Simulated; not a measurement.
A (0001) superlattice of 6 layers of CdS and 6 of CdSe (both in the wurtzite type), in-plane lattice that of CdSe strained by +1 %; the cell holds Cd12S6Se6. The layers are 19.5 Å (CdS) and 21.3 Å (CdSe) thick, and the averaged potential energy of an electron has a slope of +1.3 MV/cm × e in CdS.

These are PBE (plane waves to 420 eV, PAW) values and carry that method's errors. Spin–orbit coupling is left out. Its k-point mesh 6×6×1, Fermi–Dirac width 0.01 eV.

### Question
What slope does periodicity ask of CdSe, and what drop builds up across CdS?

### Answer
The potential must return over a period, so the slope in CdSe is −(+1.3) × 19.5 / 21.3 ≈ -1.1 MV/cm × e (worked with the unrounded slope, which lies a little below +1.3) if the steps at the two interfaces cancel; the supercell shows -1.1. The drop across CdS, from the same unrounded slope, is 0.24 eV.
